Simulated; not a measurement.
Consider SiC in the zinc blende structure (space group F-43m, No. 216; a = 4.3798 Å). Axes: x, y, z lie along the cube axes.

Method: PBE (PAW; 420 eV plane waves; without spin-orbit coupling).

Strains are applied to the cell and any free atomic positions relax; under biaxial strain the out-of-plane vector relaxes too.

One change was made to it. Results:

The pressure (mean of the normal stresses, compression positive) goes from zero to 2.94 GPa; the volume per atom shrinks by 0.14 Å³ (10.50 Å³ → 10.36 Å³).

### Question
Name the change that was made.
(A) biaxial strain +2.50 %, plane normal [001], relaxed out of plane
(B) biaxial strain −1.50 %, plane normal [001], relaxed out of plane
(C) biaxial strain −1.00 %, plane normal [001], relaxed out of plane

### Answer
C, biaxial strain −1.00 %, plane normal [001], relaxed out of plane. For comparison, the pressure in the other runs: biaxial strain −1.50 %, plane normal [001], relaxed out of plane gives 4.49 GPa; biaxial strain +2.50 %, plane normal [001], relaxed out of plane gives -6.53 GPa.

Whether these cells are dynamically stable was not tested.
